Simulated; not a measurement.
SnS2 in the CdI2 type structure (space group P-3m1, No. 164; layered, stacked along the Cartesian z axis)

```
SnS2
1.0
    3.62596     0.00000     0.00000
   -1.81298     3.14018     0.00000
    0.00000     0.00000     5.57353
Sn S
1 2
Direct
  0.00000   0.00000   0.00000
  0.33333   0.66667   0.26441
  0.66667   0.33333   0.73559
```

Method: DFT with PBEsol-D3(BJ), PAW potentials and a 420 eV plane-wave cutoff, spin-orbit coupling left out, earlier PAW set. Settings: 11×11×6 k-points, 0.05 eV Fermi–Dirac smearing.

```yaml
volume_per_atom: 21.15 Å³
density: 4.78 g/cm³
band_gap: 0.96 eV, indirect, K–Γ (87 % along) → k = (0, 0.455, 1/3) in the run's primitive reciprocal basis
Electron mass (principal values): 0.22, 0.31, 0.74 mₑ
total_energy: -2573.927 eV/atom (σ→0; compares only within this code and set-up)
```

The conduction-band edge is the lowest point of the k-mesh; the true minimum may lie between mesh points, which would make the gap somewhat smaller. Effective masses come from finite differences of ±0.01 Å⁻¹ around that mesh point. Stability against distortions was not tested.
